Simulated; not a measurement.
Start of a relaxation of PtTe2 on InS (PtTe2 octahedral (1T); InS a predicted or substrate-bound sheet, here free; layers strained to one cell):

```yaml
crystal:
  lattice:
    - [3.87341, 0.00000, 0.00000]
    - [-1.93670, 3.35447, 0.00000]
    - [0.00000, 0.00000, 29.08000]
  atoms:
    - { symbol: S, position: [0.66667, 0.33333, 0.30949] }
    - { symbol: In, position: [0.33333, 0.66667, 0.35041] }
    - { symbol: In, position: [0.33333, 0.66667, 0.44739] }
    - { symbol: S, position: [0.66667, 0.33333, 0.48831] }
    - { symbol: Te, position: [0.66667, 0.33333, 0.59491] }
    - { symbol: Pt, position: [0.00000, 0.00000, 0.64271] }
    - { symbol: Te, position: [0.33333, 0.66667, 0.69051] }
```

Computed with PBE (plane waves to 420 eV, PAW). No spin–orbit coupling. Its k-point mesh 12×12×1, Fermi–Dirac width 0.05 eV. A dipole correction is on.

Without a dispersion term the force test is met over a range of spacings. Held fixed: the whole cell; free forces relaxed under 0.012 eV/Å.

Problem. What does it relax into, and how much energy is released?

Solution. The energy falls by 0.379 eV, and the end has space group P3m1, which the start had and the run cannot lower; the largest move of an atom within the cell is 1.064 Å (Te7).

```yaml
crystal:
  lattice:
    - [3.87341, 0.00000, 0.00000]
    - [-1.93670, 3.35447, 0.00000]
    - [0.00000, 0.00000, 29.08000]
  atoms:
    - { symbol: S, position: [0.66667, 0.33333, 0.28363] }
    - { symbol: In, position: [0.33333, 0.66667, 0.32499] }
    - { symbol: In, position: [0.33333, 0.66667, 0.42213] }
    - { symbol: S, position: [0.66667, 0.33333, 0.46362] }
    - { symbol: Te, position: [0.66667, 0.33333, 0.62581] }
    - { symbol: Pt, position: [0.00000, 0.00000, 0.67646] }
    - { symbol: Te, position: [0.33333, 0.66667, 0.72708] }
```
